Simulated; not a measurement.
Hypothetical cubic perovskite TlSnCl3, element substitutions

The reference is TlSnCl3 in the cubic perovskite structure (space group Pm-3m, No. 221; a = 5.508 Å; a hypothetical phase, not in the database extracts checked).

Each row replaces one element on all its sites; cell and atoms are relaxed.

Level of theory: r2SCAN/PAW, spin-orbit coupling left out.

Base values:

* **Volume per atom**: 33.41 Å³

Q: The aim is a volume per atom between 22.50 Å³ and 24.48 Å³. Which of these changes reaches it?
A. Tl → Hg
B. Sn → Sb
C. Sn → Pd

A: C, Sn → Pd. It gives 23.86 Å³; Tl → Hg gives 28.97 Å³; Sn → Sb gives 32.77 Å³. Changes not listed may reach it too

Stability against distortions to lower symmetry was not tested. As relaxed here, SnHgCl3, TlPdCl3 and TlSbCl3 are hypothetical phases, not in the database extracts checked. No Hubbard U is applied, and correlation can decide whether such a compound is a metal. The final runs are not spin-polarised. An odd electron count without spin: SnHgCl3 and TlSbCl3. Many cubic perovskites are stable only at high temperature; tilts and polar distortions were not tested.
